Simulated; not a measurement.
Consider the following.

```xyz
4
Lattice="3.7996 0.0000 0.0000 0.0000 3.7996 0.0000 0.0000 0.0000 3.7996" Properties=species:S:1:pos:R:3 pbc="T T T"
W      0.0000     0.0000     0.0000
O      0.0000     0.0000     1.8998
O      1.8998     0.0000     0.0000
O      0.0000     1.8998     0.0000
```

Method: HSE06, rigid bands (plane waves, PAW, scalar-relativistic). Geometry: cell and atoms relaxed with PBEsol.

### Question
What conductivity effective mass do dilute electrons have at 300 K?

### Answer
0.28 mₑ.

### Question
And the band gap?

### Answer
1.72 eV at this level.

Rigid bands, one relaxation time for all states, no polarons. Spin-orbit coupling is left out; in cubic WO3 it splits the W 5d states at the bottom of the conduction band, which changes the electron mass and lowers the gap. Geometry: cell and atoms relaxed with PBEsol.

WO3 (Pm-3m) is not the form stable at room temperature and pressure; it is a metastable, high-pressure, high- or low-temperature or hypothetical form.
